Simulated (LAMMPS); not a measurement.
Symmetric tilt boundaries about [001] in C (diamond structure) at 0 K, each the lowest of many starting structures.

All values are model results, not measurements: classical force field (static), pair style meam, file SiC.meam (LAMMPS).

| rotation (°) | energy | Σ | excess volume | plane |
|---|---|---|---|---|
| 18.9 | 6.86 J/m² | 37 | 0.44 Å | (610) |
| 22.6 | 6.78 J/m² | 13 | 0.35 Å | (510) |
| 28.1 | 7.19 J/m² | 17 | 0.34 Å | (410) |
| 36.9 | 5.31 J/m² | 5 | 0.31 Å | (310) |
| 53.1 | 5.68 J/m² | 5 | 0.23 Å | (210) |
| 67.4 | 5.90 J/m² | 13 | 0.19 Å | (320) |

Caution: the potential MEAM SiC.meam is made for SiC, not for the elements.

Caution (rows 18.9; 22.6; 28.1; 67.4): the lowest energy was reached by under three starts, so a lower structure may have been missed.
